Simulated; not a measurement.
Base system: ZnInGaO₄ (space group R3m, No. 160).

```
ZnInGaO4
1.0
    1.67799     0.96879     8.70467
   -1.67799     0.96879     8.70467
    0.00000    -1.93758     8.70467
In Ga Zn O
1 1 1 4
Cartesian
  0.00000   0.00000  26.03349
  0.00000   0.00000   5.56106
  0.00000   0.00000  20.40012
  0.00000   0.00000   3.56404
  0.00000   0.00000  22.95336
  0.00000   0.00000   7.54106
  0.00000   0.00000  18.40294
```

Cartesian axes are those of the cell as printed.

Method: plane-wave PAW DFT at the PBE level (unnamed code 420 eV), no SOC, earlier PAW set.

Perturbation: tensor shear ε_xz = +0.56 % (engineering shear γ = 0.0112), atoms relaxed at fixed cell.

Question: Predict the stress tensor and what it implies for the stiffness.

Answer: Stress of the strained cell less that of the base (GPa, compression positive):
```
  -0.01    0.10   -0.67
   0.10    0.00    0.00
  -0.67    0.00    0.01
```

Then −Δσ/γ with γ = 2ε = 0.0112 gives relaxed-ion elastic constants: C55 ≈ 60 GPa.

Stability against distortions was not tested.
